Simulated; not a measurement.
**A self-consistent single point of hydrogen in hypothetical chains of equally spaced atoms (P4/mmm, 1 atom in the cell) with the unnamed code**

Method of the run: LDA (PW92), default PAW files made with PBE (plane waves; the unnamed code).

This input was run:

Unnamed-code input:
```yaml
# H2
crystal:
  lattice:
    - [2.657589, 0.000000, 0.000000]
    - [0.000000, 2.657589, 0.000000]
    - [0.000000, 0.000000, 0.983431]
  atoms:
    - { symbol: H, position: [0.000000, 0.000000, 0.500000] }
basis:
  ecutwfc: 420.0 eV
kpoints:
  mp_grid: { grid: [9, 9, 24] }
hamiltonian:
  xc: lda
  pseudopotentials: { kind: paw }
scf:
  occupations: { method: fermi_dirac, width: 0.01 eV }
output:
  forces: true
  eigenvalues: true
  stress: true
```

Output (repeated stretches shortened):

```
WARN dft: RAYON_NUM_THREADS=1 ignored (pool sized by the plan → 1); use --threads N
Pseudopotentials: kind: paw
Pseudopotential: H, paw, valence charge 1
Crystal: 1 atoms, lattice volume = 6.946 Å³
Basis set: ecut = 420 eV, 135 PW (Γ)
Bands: 5, of which v1, the nominal top of the filled ones, is band 1 counted from 1 (0 counted from 0)
Symmetry: 16 space group operations
Space group: P4/mmm (ITA 123), of the structure as read, at distance tolerance 1.9e-5 Å
k-points: 195 of 1944
Initial density: superposition of atomic densities (neutral atoms: chi_scale 0, normalization atom), corrected by the library's trained network
Initial wavefunctions: pseudopotential atomic-orbital guess
Eigensolver: davidson
Functional: x = slater, c = lda
SCF iter   1: F=—  HF=-15.244575 eV  |F-HF|=—  |Δ(HF+E_count)|=         —  Δρ=3.13e-3  dr2=3.23e-4  ethr=1.77e-3  ⟨swp⟩=5.2  Hψ=9653  notcnv=0
all-band conjugate gradients solve this SCF's bands
preconditioner: auto → none
SCF iter   2: F=—  HF=-15.244875 eV  |F-HF|=—  |Δ(HF+E_count)|=   3.00e-4  Δρ=1.50e-3  dr2=8.19e-5  ethr=3.23e-5  ⟨swp⟩=2.0  Hψ=2944  notcnv=0
SCF iter   3: F=—  HF=-15.245001 eV  |F-HF|=—  |Δ(HF+E_count)|=   1.26e-4  Δρ=1.08e-4  dr2=4.43e-7  ethr=8.19e-6  ⟨swp⟩=2.3  Hψ=2582  notcnv=0
iter 4 did not close the SCF: its close was put off for the readings that it lacked (scf_convergence_deferred on its scf_iter line)
SCF iter   4: F=-15.245001 eV  HF=-15.245001 eV  |F-HF|=1.29e-8  |Δ(HF+E_count)|=   2.13e-8  Δρ=2.32e-5  dr2=2.83e-8  ethr=4.43e-8  ⟨swp⟩=1.0  Hψ=1743  notcnv=0
iter 5 did not close the SCF: its close was put off for the readings that it lacked (scf_convergence_deferred on its scf_iter line)
SCF iter   5: F=-15.245001 eV  HF=-15.245001 eV  |F-HF|=2.90e-12  |Δ(HF+E_count)|=   1.07e-8  Δρ=7.49e-7  dr2=1.64e-11  ethr=2.83e-9  ⟨swp⟩=1.0  Hψ=1743  notcnv=0
SCF iter   6: F=-15.245001 eV  HF=-15.245001 eV  |F-HF|=3.55e-14  |Δ(HF+E_count)|=  1.36e-11  Δρ=9.14e-8  dr2=1.88e-13  ethr=1.64e-12  ⟨swp⟩=1.0  Hψ=3295  notcnv=0
SCF 1 converged in 6 iterations: F = -15.245001 eV  dr2 = 1.88e-13
SCF converged after 6 iterations
Free energy (F): -15.245001 eV
Harris-Foulkes:  -15.245001 eV  (|F-HF|=3.55e-14)
Internal energy: -15.244969 eV  (E = F + TS)
E sigma→0 (E₀):  -15.244985 eV
Entropy (-TS):   -0.000032 eV (-0.032 meV/atom)
Fermi energy:    -1.146814 eV
--- Per-component energies (eV) ---
  E_band       = -7.659111
  E_kinetic    = 12.915569
  E_local      = -18.304801  (includes V_loc(G=0)·N_el)
  E_nonlocal   = 1.438974
  E_hartree    = 3.975745
  E_xc         = -8.500346
  E_vxc        = -11.097095  (∫ρ·V_xc dr)
  E_paw        = -0.438542  (= ΣΔE_a)
  E_vpaw       = -0.562070  (= ΣTr[D̂ρ^β])
  E_aug_tail   = -0.001177  (compensation charges beyond the density's cutoff)
  E_ewald      = -6.330391
  E_smearing   = -0.000032  (= −TS)
  E_closure    = -0.000000  (closes the sum)
  Σ components = -15.245001   (vs F -15.245001, Δ=0.00e0)
--- Forces (eV/Å), atoms counted from 1 ---
  atom   1  H      0.00000000    -0.00000000     0.00000000
  max |Σ_I F_I| component: 4.35e-32 eV/Å
--- Stress (GPa, compression-positive) ---
       -2.344020      -0.000000      -0.000000
       -0.000000      -2.344020      -0.000000
       -0.000000      -0.000000       7.038223
  P = ⅓ Tr σ = 0.7834 GPa (7.834 kbar)
  The stress holds the Pulay correction. Without it, at fixed plane waves, as pw.x and ABINIT print it: P = 0.5236 GPa
--- Band table (eV; the first three rows and the last of 195) ---
  k-point 0: bands = ["-12.2453", "8.0033", "14.0332", "14.0332", "16.6941"]
  k-point 1: bands = ["-11.9776", "8.2707", "14.3026", "14.3026", "16.9641"]
  k-point 2: bands = ["-11.1737", "9.0743", "15.1118", "15.1118", "17.7741"]
  k-point 194: bands = ["24.3995", "34.0249", "42.9857", "43.5013", "43.5383"]
```

The run converged in 6 iterations.

The cell holds no H₂ molecules: the atoms stand 0.983 Å apart along each chain, and the one electron per cell leaves the band half filled, a metal in this run without spin polarisation. Convergence with the k-mesh along the chain wasn't tested, and the small pressure can depend on it.

The starting cell comes from a database of computed structures (which also holds hypothetical and non-ambient phases and stackings), without a prior relaxation at this level. Its lattice was rescaled by up to half a per cent. The unnamed code's pressure includes its estimate of the finite-basis (Pulay) stress.
